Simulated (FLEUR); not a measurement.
FLEUR run on Ti3Si (Fm-3m, 4 atoms in the cell): self-consistent single point.

Computed with PBEsol, all-electron FLAPW (FLEUR), scalar-relativistic valence run with FLEUR.

The change in words: lattice scaled by 0.98. Reference geometry:
```yaml
crystal:
  lattice:
    - [0.00000, 3.21353, 3.21353]
    - [3.21353, 0.00000, 3.21353]
    - [3.21353, 3.21353, 0.00000]
  atoms:
    - { symbol: Ti, position: [0.75000, 0.75000, 0.75000] }
    - { symbol: Ti, position: [0.25000, 0.25000, 0.25000] }
    - { symbol: Ti, position: [0.00000, 0.00000, 0.00000], spin: 1.0 }
    - { symbol: Si, position: [0.50000, 0.50000, 0.50000] }
```
(The spins are starting values, not results.)

Reference input (self-consistent single point, DFT, PBEsol, all-electron FLAPW (FLEUR), scalar-relativistic valence): Kmax = 4.2 1/bohr; GmaxXC = 14.7 1/bohr; xcFunctional = PBEs; jspins = 2; l_soc = F; mode = hist; fermiSmearingEnergy = 0.00183747 Htr; mesh (inpgen div1-3) = 7 7 7; inpgen gamma flag = false; Gmax = 14.7 1/bohr; numbands = 0; maxIterBroyd = 99. This run's input differs from it in these lines:

```diff
@@ -3,5 +3,5 @@
 &input film=f /
-0.0000000000 6.0726934830 6.0726934830
-6.0726934830 0.0000000000 6.0726934830
-6.0726934830 6.0726934830 0.0000000000
+-0.0000000000 5.9512388952 5.9512388952
+5.9512388952 0.0000000000 5.9512388952
+5.9512388952 5.9512388952 0.0000000000
 1.0
@@ -46,5 +46,5 @@
          <bravaisMatrix>
-            <row-1>    0.0000000000000000     6.0726934830000001     6.0726934830000001</row-1>
-            <row-2>    6.0726934830000001     0.0000000000000000     6.0726934830000001</row-2>
-            <row-3>    6.0726934830000001     6.0726934830000001     0.0000000000000000</row-3>
+            <row-1>    0.0000000000000000     5.9512388952000004     5.9512388952000004</row-1>
+            <row-2>    5.9512388952000004     0.0000000000000000     5.9512388952000004</row-2>
+            <row-3>    5.9512388952000004     5.9512388952000004     0.0000000000000000</row-3>
          </bravaisMatrix>
```

Output, abridged:

```
 Iteration:     1   Distance:       8.15785999 me/bohr^3
 Iteration:     2   Distance:       6.93214701 me/bohr^3
 Iteration:     3   Distance:       5.10047386 me/bohr^3
 Iteration:     4   Distance:       2.76728450 me/bohr^3
 Iteration:     5   Distance:       2.35947862 me/bohr^3
   [... 14 lines left out ...]
 Iteration:    20   Distance:       0.00045373 me/bohr^3
 Iteration:    21   Distance:       0.00008813 me/bohr^3
 Iteration:    22   Distance:       0.00008118 me/bohr^3
 Iteration:    23   Distance:       0.00000885 me/bohr^3
 Run finished successfully
 Stop message:
   Structural relaxation: Done

[file out, last iteration]
             iter=     24
[...]
          total density-effective poten   -4.5159161397E+03
          total charge density-energy d   -1.4411767726E+02
 Updated energy parameters for spin:           1
 Updated energy parameters for spin:           2
[...]
 fermi energy and band-weighting factors:

[...]
FERMIE:
          first approx. to ef    (T=0)  :   0.373172 htr   (energy of the highest occ. eigenvalue)
          number of occ. states  (T=0)  :        805
          first approx. to seigv (T=0)  : -20.635829 htr
          sum of weights of occ. states :  40.020408
          sum of semicore charge        :   0.000000 e
FERHIS:  Fermi-Energy by histogram:
          bandgap                     :   0.000449 htr
   [... lines left out ...]
          charge neutrality (T=0)     :   0.020408    (zero if the highest occ. eigenvalue is "entirely" occupied)
     EF_NEWTON:  Adjust Fermi-Energy by Newton-Method.
 Direct bandgap for spin            1 :    1.2035869921692477E-002  Htr
 Direct bandgap for spin            2 :    5.5369183569124458E-003  Htr
 ---->    free energy=                     -2848.1782883784 htr
   [... lines left out ...]
 TOTAL FORCE FOR ATOM TYPE=  1  X= -2.976   Y= -2.976   Z= -2.976
                       FX_TOT= 0.000000 FY_TOT= 0.000000 FZ_TOT= 0.000000
 TOTAL FORCE FOR ATOM TYPE=  2  X=  0.000   Y=  0.000   Z=  0.000
                       FX_TOT= 0.000000 FY_TOT= 0.000000 FZ_TOT= 0.000000
 TOTAL FORCE FOR ATOM TYPE=  3  X=  5.951   Y=  5.951   Z=  5.951
                       FX_TOT= 0.000000 FY_TOT= 0.000000 FZ_TOT= 0.000000
 Structural relaxation: Done
```

The run converged in 23 iterations. FLEUR gives forces in its relaxation mode, with a further iteration, so its stop message speaks of a relaxation. Against the reference run the free energy goes down by 49.5 meV/atom and the size of the net moment hardly changes (0.38 to 0.35 μB/atom).

The starting cell comes from a database of computed structures (which also holds hypothetical and non-ambient phases and stackings), without a prior relaxation at this level. The known Ti3Si phase is tetragonal (Ti3P type); this cubic cell is a hypothetical structure, and its moment and energies don't describe the real compound. Its lattice was rescaled by a random factor within 2.5 % of one. For this run, on top of that: lattice scaled by 0.98. Only one of the three Ti atoms was given a starting moment; other magnetic orders, with antiparallel Ti moments, were not tried. Values depend on the basis (sphere radii, cutoffs, local orbitals), which need not be converged. The log's line on a gap gives a spacing of levels on this mesh, which the program prints for metals too.

Cost on one core of a shared machine: roughly 4 min.
